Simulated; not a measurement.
## Response to strain in SiC

Start from SiC in the zinc blende structure (space group F-43m, No. 216; a = 4.329 Å). Axes: x, y, z lie along the cube axes.

Strains are applied to the cell and any free atomic positions relax.

Calculations: LDA (PAW, scalar-relativistic without spin-orbit coupling).

Candidates:
(a) tensor shear ε_xy = +1.71 %
(b) tensor shear ε_xy = +0.29 %
(c) tensor shear ε_xy = +1.43 %
(d) tensor shear ε_xy = +0.57 %
(e) tensor shear ε_xy = +2.00 %

Notes on the quantities. energy relative to the base: free energy F.

**Question.** Order them by energy relative to the base, highest first.

**Answer.** (e) tensor shear ε_xy = +2.00 % (+13 meV/atom), (a) tensor shear ε_xy = +1.71 % (+9.3 meV/atom), (c) tensor shear ε_xy = +1.43 % (+6.5 meV/atom), (d) tensor shear ε_xy = +0.57 % (+1.0 meV/atom), (b) tensor shear ε_xy = +0.29 % (+0.3 meV/atom)

No phonon test of stability was made.
